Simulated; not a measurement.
WS2 (P6₃/mmc, No. 194, 12 atoms in the cell; start mp-1028441): smallest direct gap on the k points sampled by level of theory

No measured value is used here.

```json
[
 {"level (code)": "LDA", "value (eV)": "1.81", "cell (Å³/atom)": "17.43"},
 {"level (code)": "PBEsol+SOC", "value (eV)": "1.63", "cell (Å³/atom)": "17.43"},
 {"level (code)": "r²SCAN+SOC", "value (eV)": "1.77", "cell (Å³/atom)": "17.43"},
 {"level (code)": "r²SCAN+rVV10", "value (eV)": "1.90", "cell (Å³/atom)": "18.12"},
 {"level (code)": "dielectric-dependent PBEsol hybrid", "value (eV)": "2.20", "cell (Å³/atom)": "17.43"},
 {"level (code)": "HSE06+SOC", "value (eV)": "2.11", "cell (Å³/atom)": "17.43"},
 {"level (code)": "PBE0", "value (eV)": "2.95", "cell (Å³/atom)": "17.43"}
]
```

At these levels the smallest gap is indirect and lower: LDA 0.81, PBEsol+SOC 0.79, r²SCAN+SOC 0.94, r²SCAN+rVV10 1.13, dielectric-dependent PBEsol hybrid 1.22, HSE06+SOC 1.34, PBE0 2.05 eV. Computed values are for a static lattice. Levels without +SOC have no spin–orbit coupling; where heavier elements are present it shifts gaps, mostly down, and can invert bands. The crystal itself was run without spin with LDA, r²SCAN+rVV10, dielectric-dependent PBEsol hybrid, PBE0; a magnetic state was not tried in these runs. The dielectric-dependent PBEsol hybrid took an exact-exchange fraction of 0.085 (1/ε∞ as computed). Values are at the PBE-D3(BJ) cell; r²SCAN+rVV10 at the level's own relaxed cell. Cutoffs and k meshes differ between the levels. The program's density-functional and Hartree–Fock values are scalar-relativistic unless marked +SOC, with PAW data made under PBE.

A start named mp-… is a Materials Project structure, which need not be a measured phase.

The program is a quantum-chemistry and plane-wave code.
